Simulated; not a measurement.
Functionals compared on H on the 1x1 (0001) surface of TiB2 (cut with top plane 2 B), one in a 2x2 cell, started at the site 'hollow B', in the program (plane waves, PAW). The structure was relaxed with PBE; the other rows are single points on it, each with its references at the same level. Cutoff 420 eV (500 eV for r2SCAN).

Set-up: 45 atoms, 9.5 Å thick at the start under the adsorbate (thin: gaps and levels are the slab's own); mesh 5x5x1; 0.1 eV smearing; dipole correction on; 20 atoms held, the rest relaxed; held to the start's symmetry, so lower structures may exist; no spin, no spin-orbit, no U, no dispersion correction. At the end it is bonded to B. In PBE it is, or lies within 0.03 eV of, the lowest of the starts that converged. These notes are the PBE run's. Adsorption energies are against ½ H2(g). A negative adsorption energy means that the adsorbate is more stable on the surface than in its reference.

```json
[
 {"functional": "PBE", "adsorption energy (eV)": "-0.89", "work function of the top face (eV)": "5.65", "change of the work function (eV)": "-0.39", "rough cost of the single point": "–"},
 {"functional": "RPBE", "adsorption energy (eV)": "-0.76", "work function of the top face (eV)": "5.56", "change of the work function (eV)": "-0.38", "rough cost of the single point": "roughly 2.8 core-minutes"},
 {"functional": "r2SCAN", "adsorption energy (eV)": "___", "work function of the top face (eV)": "___", "change of the work function (eV)": "___", "rough cost of the single point": "roughly 6 core-minutes"}
]
```

Q: Some entries are withheld; supply them.

A: 
- r2SCAN, adsorption energy (eV): -0.91
- r2SCAN, work function of the top face (eV): 5.75
- r2SCAN, change of the work function (eV): -0.43

The program is a first-principles code.
